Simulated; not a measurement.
**TlInTe2: pressure series**

The parent structure is TlInTe₂ (space group I4/mcm, No. 140).

```cif
data_In4Te8Tl4
_chemical_formula_sum 'Tl4 In4 Te8'
_space_group_name_H-M_alt 'I4/mcm'
_space_group_IT_number 140
_space_group_name_Hall '-I 4 2c'
_cell_length_a 8.40294
_cell_length_b 8.40294
_cell_length_c 7.13258
_cell_angle_alpha 90.000
_cell_angle_beta 90.000
_cell_angle_gamma 90.000
loop_
_atom_site_label
_atom_site_type_symbol
_atom_site_symmetry_multiplicity
_atom_site_Wyckoff_symbol
_atom_site_fract_x
_atom_site_fract_y
_atom_site_fract_z
_atom_site_occupancy
Tl1 Tl 4 a 0.00000 0.00000 0.25000 1
In1 In 4 b 0.00000 0.50000 0.25000 1
Te1 Te 8 h 0.18461 0.31539 0.00000 1
```
(The calculation used a cell of 8 atoms; values per cell refer to that cell.)

Cell and atoms are relaxed at each pressure.

The values are results of PBEsol/PAW, without spin-orbit coupling, not measurements.

| change | band gap | density | c/a ratio |
|---|---|---|---|
| base | 0.27 eV | 7.58 g/cm³ | 0.849 |
| pressure −1 GPa | 0.47 eV | 7.25 g/cm³ | 0.842 |
| pressure 0.3 GPa | 0.22 eV | 7.66 g/cm³ | 0.850 |
| pressure 0.7 GPa | 0.15 eV | 7.77 g/cm³ | 0.852 |
| pressure 1.5 GPa | zero | 7.96 g/cm³ | 0.857 |
| pressure 3 GPa | zero | 8.29 g/cm³ | 0.862 |
| pressure 5 GPa | zero | 8.65 g/cm³ | 0.869 |
| pressure 7.5 GPa | zero | 9.06 g/cm³ | 0.880 |
| pressure 10 GPa | zero | 9.41 g/cm³ | 0.888 |

The mesh was chosen for an insulator and is coarse for the gapless case. Spin-orbit coupling, missing from the scalar runs, can matter with Te and Tl. Load acts through the strain it causes; cell and atoms are relaxed under it. No phonon test of stability was made. Competing high-pressure phases were not computed. All final runs are without spin polarisation. Gaps under 0.05 eV, about the width of the smearing, are given as zero. The zero or small gap of TlInTe2 can change with the level of theory.
